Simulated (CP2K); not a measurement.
Worked example: self-consistent single point of MoW₃Se₄S₄ (P3m1, 12 atoms in the cell) in CP2K.

Method: CP2K with LDA (Pade form), GPW, DZVP-MOLOPT-SR-GTH basis, GTH-PADE potentials (GTH_POTENTIALS).

The change in words: lattice scaled by 0.985. Reference geometry:
```yaml
crystal:
  lattice:
    - [3.25709, 0.00000, 0.00000]
    - [-1.62854, 2.82072, 0.00000]
    - [0.00000, 0.00000, 36.94140]
  atoms:
    - { symbol: Mo, position: [0.00000, 0.00000, 0.09391] }
    - { symbol: W, position: [0.00000, 0.00000, 0.46972] }
    - { symbol: W, position: [0.33333, 0.66667, 0.28176] }
    - { symbol: W, position: [0.33333, 0.66667, 0.65757] }
    - { symbol: Se, position: [0.00000, 0.00000, 0.32797] }
    - { symbol: Se, position: [0.33333, 0.66667, 0.42347] }
    - { symbol: Se, position: [0.33333, 0.66667, 0.51591] }
    - { symbol: Se, position: [0.00000, 0.00000, 0.23551] }
    - { symbol: S, position: [0.00000, 0.00000, 0.69952] }
    - { symbol: S, position: [0.33333, 0.66667, 0.05216] }
    - { symbol: S, position: [0.33333, 0.66667, 0.13566] }
    - { symbol: S, position: [0.00000, 0.00000, 0.61559] }
```

Reference input (self-consistent single point, DFT LDA (Pade form), GPW, DZVP-MOLOPT-SR-GTH basis, GTH-PADE potentials (GTH_POTENTIALS)): CUTOFF = 500 Ry; REL_CUTOFF = 40 Ry; KPOINTS/SCHEME = MONKHORST-PACK 5 5 1; XC_FUNCTIONAL = PADE; Mo/BASIS_SET = DZVP-MOLOPT-SR-GTH; Mo/POTENTIAL = GTH-PADE-q14; W/BASIS_SET = DZVP-MOLOPT-SR-GTH; W/POTENTIAL = GTH-PADE-q14; Se/BASIS_SET = DZVP-MOLOPT-SR-GTH; Se/POTENTIAL = GTH-PADE-q6; S/BASIS_SET = DZVP-MOLOPT-SR-GTH; S/POTENTIAL = GTH-PADE-q6. This run's input differs from it in these lines:

```diff
@@ -59,5 +59,5 @@
     &CELL
-      A 3.25709000 0.00000000 0.00000000
-      B -1.62854500 2.82072300 0.00000000
-      C 0.00000000 0.00000000 36.94140000
+      A 3.20823400 0.00000000 0.00000000
+      B -1.60411700 2.77841200 0.00000000
+      C 0.00000000 0.00000000 36.38727900
       PERIODIC XYZ
@@ -65,14 +65,14 @@
     &COORD
-      Mo       0.00000000     0.00000000     3.46916687
-      W        0.00000000     0.00000000    17.35211441
-      W       -0.00000163     1.88048294    10.40860886
-      W       -0.00000163     1.88048294    24.29155640
-      Se       0.00000000     0.00000000    12.11567096
-      Se      -0.00000163     1.88048294    15.64357466
-      Se      -0.00000163     1.88048294    19.05843767
-      Se       0.00000000     0.00000000     8.70006911
-      S        0.00000000     0.00000000    25.84124813
-      S       -0.00000163     1.88048294     1.92686342
-      S       -0.00000163     1.88048294     5.01147032
-      S        0.00000000     0.00000000    22.74075643
+      Mo       0.00000000     0.00000000     3.41712937
+      W        0.00000000     0.00000000    17.09183269
+      W       -0.00000160     1.85227559    10.25247973
+      W       -0.00000160     1.85227559    23.92718305
+      Se       0.00000000     0.00000000    11.93393589
+      Se      -0.00000160     1.85227559    15.40892104
+      Se      -0.00000160     1.85227559    18.77256111
+      Se       0.00000000     0.00000000     8.56956808
+      S        0.00000000     0.00000000    25.45362941
+      S       -0.00000160     1.85227559     1.89796047
+      S       -0.00000160     1.85227559     4.93629827
+      S        0.00000000     0.00000000    22.39964508
     &END COORD
```

Log, with long lists cut:

```
 SCF WAVEFUNCTION OPTIMIZATION

  Step     Update method      Time    Convergence         Total energy    Change
     1 NoMix/Diag. 0.20E+00      -     2.09779825      -353.9926658259 -3.54E+02
     2 Broy./Diag. 0.20E+00      -     0.10051840      -354.1212508006 -1.29E-01
     3 Broy./Diag. 0.20E+00      -     0.17480696      -353.1091031921  1.01E+00
     4 Broy./Diag. 0.20E+00      -     0.07274228      -351.9469206104  1.16E+00
     5 Broy./Diag. 0.20E+00      -     0.03088459      -352.3985466531 -4.52E-01
     6 Broy./Diag. 0.20E+00      -     0.00809290      -352.1754662584  2.23E-01
   [... 29 lines left out ...]
    36 Broy./Diag. 0.20E+00      -     0.00000023      -352.2520394525  2.45E-07
    37 Broy./Diag. 0.20E+00      -     0.00000016      -352.2520387545  6.98E-07
    38 Broy./Diag. 0.20E+00      -     0.00000016      -352.2520384446  3.10E-07
    39 Broy./Diag. 0.20E+00      -     0.00000003      -352.2520384871 -4.24E-08
  *** SCF run converged in    39 steps ***

  Overlap energy of the core charge distribution:               0.00000004519396
  Self energy of the core charge distribution:               -612.12113514332236
  Core Hamiltonian energy:                                    137.03445112177289
  Hartree energy:                                             171.01521086836578
  Exchange-correlation energy:                                -48.18056537908107

  Total energy:                                              -352.25203848707082

 ENERGY| Total FORCE_EVAL ( QS ) energy [hartree]           -352.252038321603720

 FORCES| Atomic forces [hartree/bohr]
 FORCES|   Atom     x               y               z               |f|
 FORCES|      1 -6.75349800E-07  3.70874012E-07  1.19890211E-03   1.19890235E-03
   [... lines left out ...]

 STRESS| Analytical stress tensor [bar]
 STRESS|                        x                   y                   z
 STRESS|      x       -3.70648799513E+04  -6.02947862924E-02  -1.20719397763E-03
 STRESS|      y       -6.02947862924E-02  -3.70648528343E+04   1.28723778776E-02
 STRESS|      z       -1.20719397763E-03   1.28723778776E-02  -1.21013050731E+04
 STRESS| 1/3 Trace                                            -2.87436792862E+04
```

The run converged in 39 iterations. Against the reference run the free energy falls by 38.2 meV/atom, the pressure goes from -6.71 to -2.87 GPa, the largest force goes from 0.771 to 0.351 eV/Å and the gap on the mesh goes from 0.835 to 0.929 eV.

The starting cell comes from a database of computed structures (which also holds hypothetical and non-ambient phases and stackings), without a prior relaxation at this level. It holds a slab of four layers (one MoS₂, two WSe₂, one WS₂) with a wide vacuum gap along c, so the pressures are averages over slab and vacuum, not those of a bulk crystal. For this run, on top of that: lattice scaled by 0.985. The 5×5×1 mesh misses the K point, where band edges of such layers often lie, so the true gaps can be smaller and their change can differ. Spin-orbit coupling is off. Values carry the incompleteness of an atom-centred basis.

Cost on one core of a shared machine: roughly 3 min.
